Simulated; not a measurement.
## Ga(P,As,Sb): Ga16As7PSb8

A 32-atom cell of Ga(P,As,Sb) started in the zinc blende structure, site fractions P 0.062, As 0.438, Sb 0.500, short-range order -0.07 among the nearest mixed sites of the first mixed sublattice (0 is random, a negative value favours unlike neighbours), space group Cm at the end.

The mixing enthalpy is taken against the end members in the zinc blende type, relaxed in the same cell and mesh.

Method: PBE (plane waves to 420 eV, PAW). No spin–orbit coupling; with elements this heavy it can move edges by tenths of an eV. Its k-point mesh 3×3×3, Fermi–Dirac width 0.01 eV.

The volume per atom is 26.53 Å³, the Ga–Sb bonds (within 1.22 times the sum of covalent radii) is 2.665 Å on average, from 2.637 to 2.729 (32) and the As–Ga bonds (within 1.22 times the sum of covalent radii) is 2.518 Å on average, from 2.490 to 2.588 (28). The Ga–P bonds (within 1.22 times the sum of covalent radii) is 2.429 Å on average, from 2.424 to 2.432 (4) and the mixing enthalpy per site of the mixed sublattice comes out as 47 meV. The departure of the mean lattice parameter from Vegard's line is under 0.15 %, inside the noise of the relaxations and the PBE gap over the mesh and listed points off it is closed or nearly so.

```
CELL_PARAMETERS angstrom
     -5.96722     5.96410     5.96302
      5.96882    -5.96830     5.96882
      5.96302     5.96410    -5.96722
ATOMIC_POSITIONS crystal
  Ga 0.00087 0.23835 0.73784
  Ga 0.99856 0.48263 0.50136
  Ga 0.00773 0.77245 0.25773
  Ga 0.23902 0.99946 0.72621
  Ga 0.01219 0.00076 0.99872
  Ga 0.24888 0.24190 0.49888
  Ga 0.25136 0.48263 0.24856
  Ga 0.49966 0.73623 0.74966
  Ga 0.24767 0.76153 0.01257
  Ga 0.47621 0.99946 0.48902
  Ga 0.48784 0.23835 0.25087
  Ga 0.75381 0.51647 0.76557
  Ga 0.51557 0.51647 0.00381
  Ga 0.76257 0.76153 0.49767
  Ga 0.74872 0.00076 0.26219
  Ga 0.74839 0.24749 0.99839
  Sb 0.25190 0.50065 0.99860
  Sb 0.24805 0.75113 0.75081
  P  0.24395 0.00393 0.49395
  Sb 0.49328 0.24956 0.99668
  As 0.24800 0.24069 0.25215
  As 0.49843 0.49456 0.74843
  Sb 0.50081 0.75113 0.49805
  Sb 0.75438 0.99626 0.00438
  As 0.49604 0.99982 0.25381
  Sb 0.74668 0.24956 0.74328
  Sb 0.74860 0.50065 0.50190
  As 0.00310 0.75962 0.00804
  As 0.75804 0.75962 0.25310
  As 0.00381 0.99982 0.74604
  As 0.00215 0.24069 0.49800
  Sb 0.00371 0.50581 0.25371
```
